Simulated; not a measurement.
Take an 8-atom supercell of C in the graphite type structure (space group P6_3/mmc, No. 194; a = 2.465 Å, c = 6.729 Å; layered, stacked along the Cartesian z axis) at its relaxed geometry as the base.

Level of theory: PBE-D3(BJ), PAW, 420 eV (scalar-relativistic without spin-orbit coupling), earlier PAW set.

For the base:

| Item | Result |
|---|---|
| Pressure | 0.0 GPa |

Modification: a neutral Li interstitial (started 1.87 Å from the nearest host atom), atoms relaxed at fixed cell, starting from a slightly rattled geometry.

**Question.** Predict the new largest displacement of a host atom from its site in the perfect cell.

**Answer.** The largest displacement of a host atom from its site in the perfect cell is 0.73 Å. Most of this is whole carbon layers sliding in opposite directions, from AB to AA stacking, rather than a local distortion around Li.

**Question.** What happens to the final site of the added atom?

**Answer.** The final site of the added atom comes out as 12 C at 2.29 Å, between two carbon hexagons that face each other. In this small cell Li also has two of its own periodic images 2.465 Å away.

**Question.** How does this affect the pressure?

**Answer.** The pressure goes from zero to 6.4 GPa.

In so small a cell the defect repeats every few ångströms: this is an ordered compound, not a dilute defect. A case with no gap was solved on a k-mesh chosen for an insulator, which is coarse for it. The final runs are not spin-polarised. The defect cell is not spin-polarised.
